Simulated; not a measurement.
# NaF: response to strain

The parent structure is NaF in the rock salt structure (space group Fm-3m, No. 225; a = 4.6291 Å). Axes: x, y, z lie along the cube axes.

Strains are applied to the cell and any free atomic positions relax.

Level of theory: PBEsol, PAW, 420 eV (no SOC).

Notes on the quantities. energy relative to the base: free energy F.

```json
[
 {"uniaxial strain ε_zz (%)": "-3", "energy relative to the base (meV/atom)": "4.1"},
 {"uniaxial strain ε_zz (%)": "-2.5", "energy relative to the base (meV/atom)": "?"},
 {"uniaxial strain ε_zz (%)": "-2", "energy relative to the base (meV/atom)": "1.7"},
 {"uniaxial strain ε_zz (%)": "-1", "energy relative to the base (meV/atom)": "0.4"},
 {"uniaxial strain ε_zz (%)": "-0.5", "energy relative to the base (meV/atom)": "0.1"},
 {"uniaxial strain ε_zz (%)": "0", "energy relative to the base (meV/atom)": "0.0"}
]
```

Problem. Fit ΔE = Aε² + Bε³ (ε in %) to the rows shown and predict the withheld row.

Solution. Least squares on the printed values gives A = 0.366 and B = -0.030 meV/atom (largest residual 0.0 meV/atom); this predicts 2.8 meV/atom, and the run gives 2.8 meV/atom, in agreement.

No phonon test of stability was made.
